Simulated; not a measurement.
The parent structure is CaF$_{2}$ in the fluorite structure (space group Fm-3m, No. 225; a = 5.4204 Å). Axes: x, y, z lie along the cube axes.

Method: PBEsol, PAW, cutoff 420 eV, without spin-orbit coupling, earlier PAW set.

One thing is altered: the cell is scaled by 0.9908 in all directions; the atoms relax in the strained cell.

Question: Predict the stress tensor and what it implies for the stiffness.

Answer: Stress of the strained cell less that of the base (GPa, compression positive):
```
   2.55    0.00    0.00
   0.00    2.55    0.00
   0.00    0.00    2.55
```

Then B = −ΔP/(ΔV/V₀) with ΔV/V₀ = -0.0273 gives secant stiffness values (nonlinear terms included at this strain): B ≈ 93 GPa.

No phonon test of stability was made.
